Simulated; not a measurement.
Consider a 20-atom cell of (Ga,In)2O3 started in the corundum structure, site fractions Ga 0.125, In 0.875, short-range order -0.14 in the first shell of the mixed sites (0 is random, a negative value favours unlike neighbours), space group P1 at the end. Its start:

```xyz
20
Lattice="2.7527 -4.7686 0.0009 2.7534 1.5891 4.8666 -5.5094 -3.1823 4.8694" Properties=species:S:1:pos:R:3 pbc="T T T"
In     0.0020     0.0095     2.0985
Ga    -0.0062    -3.1876     7.0036
In    -2.7061    -1.5785     7.6618
In    -0.0477    -3.1941     2.7822
In    -0.0473    -0.0196     5.2910
In    -2.7087    -4.7544     5.2368
In    -2.7467    -1.5954     4.5088
In     2.7476    -1.5838     4.4938
O      1.1176    -4.7726     3.6543
O     -1.5713    -3.2140     8.4541
O     -1.0489    -1.7480     6.0964
O      1.6210    -3.1670     1.2157
O     -1.9236    -6.1152     3.6097
O      0.7943    -1.4232     3.6490
O     -0.8182    -1.7519     1.1955
O     -0.7198    -4.8270     6.1181
O     -2.0194    -3.3859     3.5716
O      3.5933    -3.3648     3.6779
O      1.7827    -3.0248     6.1246
O     -3.5862    -2.9718     6.0575
```

The mixing enthalpy is taken against the end members in the corundum type (which need not be the stable form of Ga2O3 and In2O3), relaxed in the same cell and mesh.

Methods: PBE (plane waves to 420 eV, PAW); PBE with spin-orbit coupling (plane waves to 420 eV, PAW); HSE06 (plane waves to 420 eV, PAW). Geometries and values that name no level are of the first. Values not marked SOC have no spin–orbit coupling; PBE gaps are too small against experiment. Its k-point mesh 5×4×3, Fermi–Dirac width 0.01 eV. HSE06 ran on meshes of its own (3×3×2); its edges and gaps are taken over the mesh and over extra points off it, mostly where PBE has its edges.

```tsv
end member	weight	volume per atom (Å³)
Ga2O3	0.125	10.06
In2O3	0.875	13.24
```

Q: Predict the alloy's volume, bond lengths, mixing enthalpy and gap.

A: 
- volume per atom: 12.82 Å³
- In–O bonds: 2.218 Å on average, from 2.122 to 2.400 (42)
- Ga–O bonds: 2.075 Å on average, from 1.997 to 2.166 (6)
- mixing enthalpy per site of the mixed sublattice: 37 meV
- departure of the mean lattice parameter from Vegard's line: under 0.15 %, inside the noise of the relaxations
- PBE gap over the mesh and listed points off it: 1.04 eV
- HSE06 gap (3×3×2 mesh): 2.53 eV
- PBE+SOC gap over the mesh and listed points off it: 1.04 eV
